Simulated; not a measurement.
Consider Pt vacancy in Cu3Pt (Pm-3m), neutral cell. The step: Cu moves across to the other sublattice, leaving an antisite beside a new vacancy; the atom moves 2.57 Å along (0.00, -0.49, -0.49) of the unit cell; from a vacant Pt site with 12 nearest neighbours to a vacant Cu site with 12 nearest neighbours, Cu on the Pt site 2.64 Å away; the moving atom starts with neighbours 4 Cu at 2.59, 4 Cu at 2.66; 2 Pt at 2.64, Pt at 2.68 Å and ends with 4 Cu at 2.58, 6 Cu at 2.61, Cu at 2.63 Å. A PBE band (plane-wave PAW, a 2×2×2 k-point mesh shifted by half a step, 32 host sites, 17 SCF runs with any check of the saddle's order, static, no finite-size correction) gives a forward barrier of 0.68 eV. The saddle point's order was not checked, and it lies on a symmetry element of the cell, where a band can be held. Forms of the defect that were not tried may lie lower. The start lies 0.060 eV above the lowest site run (PBE).

Single points at the band's start and saddle point can refine it. Rough cost of one point, in units of the band's mean SCF on the same machine:

```tsv
Level	Cost of one point
PBE, a 4×4×4 k-point mesh shifted by half a step	about 8
r2SCAN at 500 eV, a 2×2×2 k-point mesh shifted by half a step	about 3
```

**Question.** Which of these move the barrier by more than 0.1 eV, and how far does each move it?

**Answer.** Not one does. PBE, a 4×4×4 k-point mesh shifted by half a step: -0.03 eV; r2SCAN at 500 eV, a 2×2×2 k-point mesh shifted by half a step: -0.03 eV. Each functional is compared with PBE at the same k-points.

The program is a code for electronic structure.
